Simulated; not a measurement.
## Hypothetical diamond Ta: thickness series

Base system: Ta in the diamond structure (space group Fd-3m, No. 227; a = 6.1039 Å; a hypothetical phase, not in the database extracts checked). Axes: x, y, z lie along the cube axes.

Free-standing slabs (2 atom(s) a layer) normal to [110] with 15 Å of vacuum; in-plane cell held at bulk, atoms relaxed. The layer count is that of the starting cut: from 3 layers up the slabs collapse to much thinner, denser structures that are no longer diamond-like (the 4-layer slab ends as two flat atomic planes), so the distances need not vary smoothly with thickness.

Calculations: PBE (PAW; 420 eV plane waves; without spin-orbit coupling).

Notes on the quantities. layer's space group: with vacuum.

```csv
case,layer's space group,shortest interatomic distance,thickness between the outermost nuclei
base,–,2.643 Å,–
1 layer,Pmma (No. 51),2.424 Å,–
2 layers,Pmna (No. 53),(withheld),2.09 Å
3 layers,Pmma (No. 51),2.527 Å,2.53 Å
4 layers,Cmme (No. 67),2.643 Å,2.44 Å
5 layers,Pmma (No. 51),2.450 Å,6.71 Å
6 layers,Pmna (No. 53),2.613 Å,6.97 Å
7 layers,Pmma (No. 51),(withheld),8.10 Å
```

**Question.** Some entries are withheld; estimate them.

**Answer.** 
- 2 layers, shortest interatomic distance: 2.470 Å
- 7 layers, shortest interatomic distance: 2.686 Å

Whether these cells are dynamically stable was not tested. All final runs are without spin polarisation. Magnetic states of the thin slabs are therefore not ruled out.
